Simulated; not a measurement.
Start of a relaxation of Pb-slab on WS2 (a run towards one local minimum of the spacing) (WS2 trigonal-prismatic (1H); layers strained to one cell):

```
CELL_PARAMETERS angstrom
      6.31872     0.00000     0.00000
     -3.15936     5.47217     0.00000
      0.00000     0.00000    32.63100
ATOMIC_POSITIONS crystal
  S  0.33333 0.16667 0.27581
  S  0.33333 0.66667 0.27581
  S  0.83333 0.16667 0.27581
  S  0.83333 0.66667 0.27581
  W  0.16667 0.33333 0.32393
  W  0.16667 0.83333 0.32393
  W  0.66667 0.33333 0.32393
  W  0.66667 0.83333 0.32393
  S  0.33333 0.16667 0.37204
  S  0.33333 0.66667 0.37204
  S  0.83333 0.16667 0.37204
  S  0.83333 0.66667 0.37204
  Pb 0.00000 0.00000 0.46091
  Pb 0.33333 0.66667 0.46091
  Pb 0.66667 0.33333 0.46091
  Pb 0.66667 0.66667 0.54867
  Pb 0.00000 0.33333 0.54867
  Pb 0.33333 0.00000 0.54867
  Pb 0.66667 0.00000 0.63643
  Pb 0.00000 0.66667 0.63643
  Pb 0.33333 0.33333 0.63643
  Pb 0.00000 0.00000 0.72419
  Pb 0.33333 0.66667 0.72419
  Pb 0.66667 0.33333 0.72419
```

Method: PBE+D3(BJ) (plane waves to 420 eV, PAW). Scalar-relativistic, without spin–orbit coupling. Its k-point mesh 6×6×1, Fermi–Dirac width 0.05 eV. A dipole correction is on.

Held fixed: the whole cell; x and y of atoms 19, 20, 21, 22, 23, 24 are held; free forces relaxed under 0.012 eV/Å.

**Question.** What does it relax into, and how much energy is released?

**Answer.** The energy falls by 0.262 eV, and the end has space group P3, which the start had and the run cannot lower; the largest move of an atom within the cell is 0.296 Å (Pb14).

```
CELL_PARAMETERS angstrom
      6.31872     0.00000     0.00000
     -3.15936     5.47217     0.00000
      0.00000     0.00000    32.63100
ATOMIC_POSITIONS crystal
  S  0.33340 0.16663 0.27371
  S  0.33333 0.66667 0.27373
  S  0.83337 0.16676 0.27371
  S  0.83324 0.66660 0.27371
  W  0.16657 0.33295 0.32203
  W  0.16638 0.83343 0.32203
  W  0.66667 0.33333 0.32203
  W  0.66705 0.83362 0.32203
  S  0.33325 0.16651 0.37053
  S  0.33333 0.66667 0.37015
  S  0.83349 0.16675 0.37053
  S  0.83325 0.66675 0.37053
  Pb 0.00000 0.00000 0.46866
  Pb 0.33333 0.66667 0.46999
  Pb 0.66667 0.33333 0.46953
  Pb 0.66817 0.66717 0.55094
  Pb 0.99901 0.33183 0.55094
  Pb 0.33283 0.00099 0.55094
  Pb 0.66667 0.00000 0.63614
  Pb 0.00000 0.66667 0.63614
  Pb 0.33333 0.33333 0.63614
  Pb 0.00000 0.00000 0.72121
  Pb 0.33333 0.66667 0.72127
  Pb 0.66667 0.33333 0.72107
```
